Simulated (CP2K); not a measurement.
Worked example: self-consistent single point of a (001) slab of SrO (cut from a parent of space group no. 225; 4 atoms in the cell) in CP2K.

Level of theory: PBEsol, GPW, DZVP-MOLOPT-SR-GTH basis, GTH-PBE potentials (GTH_POTENTIALS) in CP2K.

```yaml
crystal:
  lattice:
    - [3.63043, 0.00000, 0.00000]
    - [-3.63043, 3.63043, 0.00000]
    - [0.00000, 0.00000, 16.56719]
  atoms:
    - { symbol: O, position: [0.00000, 0.50000, 0.57748] }
    - { symbol: O, position: [0.00000, 0.00000, 0.42252] }
    - { symbol: Sr, position: [0.00000, 0.00000, 0.57748] }
    - { symbol: Sr, position: [0.00000, 0.50000, 0.42252] }
```

Reference input (self-consistent single point, DFT PBEsol, GPW, DZVP-MOLOPT-SR-GTH basis, GTH-PBE potentials (GTH_POTENTIALS)): CUTOFF = 500 Ry; REL_CUTOFF = 60 Ry; SMEAR/METHOD = FERMI_DIRAC; ELECTRONIC_TEMPERATURE = 580.23 K; KPOINTS/SCHEME = MONKHORST-PACK 4 4 1; GAMMA_CENTERED = T; XC_FUNCTIONAL = PBE:PBESOL; O/BASIS_SET = DZVP-MOLOPT-SR-GTH-q6; O/POTENTIAL = GTH-PBE-q6; Sr/BASIS_SET = DZVP-MOLOPT-SR-GTH-q10; Sr/POTENTIAL = GTH-PBE-q10; METHOD = GPW. This run's input differs from it in these lines:

```diff
@@ -39,3 +39,3 @@
     &KPOINTS
-      SCHEME MONKHORST-PACK 4 4 1
+      SCHEME MONKHORST-PACK 24 24 1
       GAMMA_CENTERED T
```

Output, abridged:

```
 SCF WAVEFUNCTION OPTIMIZATION

  Step     Update method      Time    Convergence         Total energy    Change
     1 NoMix/Diag. 0.30E+00      -     1.91183054       -93.6869010298 -9.37E+01
     2 Broy./Diag. 0.30E+00      -     0.36506273       -90.0081847341  3.68E+00
     3 Broy./Diag. 0.30E+00      -     0.03851848       -93.5166285890 -3.51E+00
     4 Broy./Diag. 0.30E+00      -     0.02590261       -93.3089906254  2.08E-01
     5 Broy./Diag. 0.30E+00      -     0.02617934       -93.2161061677  9.29E-02
     6 Broy./Diag. 0.30E+00      -     0.01389887       -93.5005095663 -2.84E-01
   [... 8 lines left out ...]
    15 Broy./Diag. 0.30E+00      -     0.00004962       -93.5034609406 -2.61E-04
    16 Broy./Diag. 0.30E+00      -     0.00001103       -93.5035500388 -8.91E-05
    17 Broy./Diag. 0.30E+00      -     0.00000816       -93.5035757557 -2.57E-05
    18 Broy./Diag. 0.30E+00      -     0.00000084       -93.5035865406 -1.08E-05
  *** SCF run converged in    18 steps ***

  Overlap energy of the core charge distribution:               0.00000000000000
  Self energy of the core charge distribution:               -200.59191073044698
  Core Hamiltonian energy:                                     49.24176822752088
  Hartree energy:                                              73.49154440870554
  Exchange-correlation energy:                                -15.64498844635474
  Electronic entropic energy:                                  -0.00000000000103
  Fermi energy:                                                 0.02235514833483

  Total energy:                                               -93.50358654057632
  Total energy (extrapolated to T->0):                        -93.50358654057581

                     Mulliken Population Analysis

   [... lines left out ...]

 STRESS| Analytical stress tensor [bar]
 STRESS|                        x                   y                   z
 STRESS|      x       -1.96292279604E+04  -7.73808629619E+00   7.10839898445E-12
 STRESS|      y       -7.73808629619E+00  -1.96476182710E+04  -4.55574141368E-11
 STRESS|      z        7.10839898445E-12  -4.55574141368E-11  -1.09891396357E+04
 STRESS| 1/3 Trace                                            -1.67553286224E+04
```

The run converged in 18 iterations. Against the reference run the free energy drops by 1.3 meV/atom, the largest force hardly changes (0.612 to 0.610 eV/Å) and the gap on the mesh moves little (2.587 to 2.591 eV).

The starting cell has typed, rounded lattice constants, without a prior relaxation at this level. The slab is cut from that crystal, and its faces are unrelaxed. Its lattice was rescaled by up to half a per cent. Spin polarisation is off, though cut faces can carry moments; a gap of a slab can lie between surface states. Values carry the incompleteness of an atom-centred basis. The potentials were made for another functional than the one used.

Cost on one core of a shared machine: roughly 40 s.
